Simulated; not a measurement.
CdSe under load (space group P6_3mc), r2SCAN with spin-orbit coupling, rigid bands. Condition of this run: hydrostatic pressure of -1.4 GPa (compression positive) (the target of the relaxation). Band gap 0.98 eV, N_c = 8.10e17 cm⁻³ and N_v = 2.51e19 cm⁻³ at 300 K, conductivity masses along y (a = (4.34, 0.00, 0.00) Å; b = (-2.17, 3.76, 0.00) Å; c = (0.00, 0.00, 7.09) Å) of 0.110 mₑ (electrons) and 0.922 mₑ (holes). Take k_BT = 0.02585 eV.

Q: Find the intrinsic carrier density and the intrinsic Fermi level.

A: n_i = √(N_c N_v) exp(−E_g/2k_BT) = 4.51e18 × exp(−18.95) = 2.6e10 cm⁻³. The level lies (k_BT/2) ln(N_v/N_c) = 44 meV from mid-gap (positive towards the conduction band). Each 0.1 eV added to the gap lowers n_i by a factor of 6.9.

Q: A film of it is 8 nm thick, with its normal along the direction named. Estimate the confinement energies in an infinite well.

A: ħ²π²/(2m t²) = 0.376 eV·nm²/(m/mₑ × t²) gives 53.4 meV for electrons and 6.37 meV for holes, so the gap would widen to about 1.04 eV. Finite barriers and nonparabolic bands lower this, and with several valleys or bands the heaviest mass along the normal sets the lowest level, not this average.

Q: What built-in voltage has an abrupt junction with N_A = 1e17 and N_D = 1e17 cm⁻³, all dopants ionised?

A: V_bi = E_g/e − (k_BT/e) ln(N_c N_v/(N_A N_D)) = 0.98 − 0.02585 × 7.62 = 0.78 V, for the computed gap.

Rigid bands with the computed gap; masses take one relaxation time for all states. Geometry: cell and atoms relaxed with PBEsol.
